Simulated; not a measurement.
**SiC under load (space group F-43m): band-edge transport data**

Given:

```
CSi
1.0
    0.00000     2.17190     2.17190
    2.17190     0.00000     2.17190
    2.17190     2.17190     0.00000
Si C
1 1
Direct
  0.25000   0.25000   0.25000
  0.00000   0.00000   0.00000
```

Method: r2SCAN with spin-orbit coupling, rigid bands (plane waves, PAW). Condition of this run: hydrostatic pressure 2 GPa (the target of the relaxation). Cell: cell and atoms relaxed with r2SCAN, then loaded as said.

```yaml
band_gap: 1.70 eV
electron conductivity mass (300 K, dilute): 0.29 mₑ
hole conductivity mass (300 K, dilute): 0.68 mₑ
effective density of states N_c (300 K): 1.4e19 cm⁻³
effective density of states N_v (300 K): 1.4e20 cm⁻³
density_of_states_mass_electrons: 0.68 mₑ
density_of_states_mass_holes: 3.1 mₑ
Seebeck coefficient, n-type 1e19 cm⁻³, 300 K: -248 μV/K
best n-type power factor at 300 K for τ = 10 fs (best axis; densities from 1e16 to 1e21 cm⁻³ tried, whether or not they can be reached): 7.6 μW/(cm·K²) at 3e19 cm⁻³
Seebeck coefficient, p-type 1e19 cm⁻³, 300 K: 440 μV/K
best p-type power factor at 300 K for τ = 10 fs (best axis; densities from 1e16 to 1e21 cm⁻³ tried, whether or not they can be reached): 31 μW/(cm·K²) at 3e20 cm⁻³
```

Rigid bands; masses and Seebeck coefficients take one relaxation time τ for all states and one kind of carrier; polarons and phonon drag are left out.
